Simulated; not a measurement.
Functionals compared on the (320) surface of diamond in its 1x1 cell, relaxed from an ideal cut (the real face may reconstruct), outermost plane spacing 0.25 Å in the ideal cut, in the program (plane waves, PAW). The structure was relaxed with PBE; the other rows are single points on it, each with its references at the same level. Cutoff 420 eV (500 eV for r2SCAN). Ionisation potential less electron affinity is the bulk band gap; PBE's edges come from a band calculation, the others move with the bulk's levels on the slab's mesh. HSE06 used the coarser mesh 5x3x1.

Slab: 47 atoms, 11.4 Å thick at the start; k 7x4x1, smearing 0.025 eV, dipole-corrected; all atoms relaxed; held to the start's symmetry, so lower structures may exist; no spin, no spin-orbit, no U. These notes are the PBE run's.

A dash marks a value that is undefined for that row or was read on another mesh.

```
functional  surface energy (J/m²)  ionisation potential (eV)  electron affinity (eV)  gap of the slab on its k-mesh (eV)  highest filled level below the top vacuum level (eV)         rough cost of the single point
----------  ---------------------  -------------------------  ----------------------  ----------------------------------  ----------------------------------------------------  -------------------------------------
PBE                          5.58                       6.20                    2.08                                1.01                                                  5.77                                      –
LDA                          6.21                       6.48                    2.39                                1.00                                                  6.05            very roughly 4 core-minutes
PBEsol                       5.94                       6.22                    2.22                                1.00                                                  5.81            very roughly 4 core-minutes
RPBE                         5.29                       6.08                    1.95                                1.02                                                  5.66                 roughly 4 core-minutes
r2SCAN                       6.02                       6.36                    2.02                                1.10                                                  5.94  about 6 core-minutes (a rough figure)
HSE06                        6.28                       6.78                    1.50                                   –                                                     –         around 60 core-minutes (rough)
```

The program is a code for electronic structure.
